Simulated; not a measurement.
Consider SnO2 in the rutile structure (space group P4_2/mnm, No. 136).

```yaml
crystal:
  lattice:
    - [4.75991, 0.00000, 0.00000]
    - [0.00000, 4.75991, 0.00000]
    - [0.00000, 0.00000, 3.20075]
  atoms:
    - { symbol: Sn, position: [0.00000, 0.00000, 0.00000] }
    - { symbol: Sn, position: [0.50000, 0.50000, 0.50000] }
    - { symbol: O, position: [0.30591, 0.30591, 0.00000] }
    - { symbol: O, position: [0.80591, 0.19409, 0.50000] }
    - { symbol: O, position: [0.19409, 0.80591, 0.50000] }
    - { symbol: O, position: [0.69409, 0.69409, 0.00000] }
```

Cartesian axes are those of the cell as printed.

Calculations: DFT with r2SCAN, PAW potentials and a 500 eV plane-wave cutoff, scalar-relativistic without spin-orbit coupling.

For the base:

- Electron mass: 0.192 mₑ along c, 0.225 mₑ across (at Γ)
- Valence-band top at Γ: 0.00, -0.77, -0.77 eV

Modification: the cell is compressed by 0.26 % along y with no lateral relaxation, atoms relaxed at fixed cell.

Question: What happens to the electron mass?

Answer: The electron mass barely changes: from 0.192 mₑ along c, 0.225 mₑ across (at Γ) to 0.194 mₑ along z, 0.227 mₑ along x and 0.229 mₑ along y (at Γ).

Question: Predict the new valence-band top at Γ.

Answer: The valence-band top at Γ (three highest levels, from the VBM) becomes 0.00, -0.76, -0.77 eV (base: 0.00, -0.77, -0.77 eV).

The levels and masses belong to the bands next to the band gap. The base cell is relaxed; the modified cell carries an imposed strain. Masses are band curvatures over ±0.01 Å⁻¹ around the edge. Whether these cells are dynamically stable was not tested.
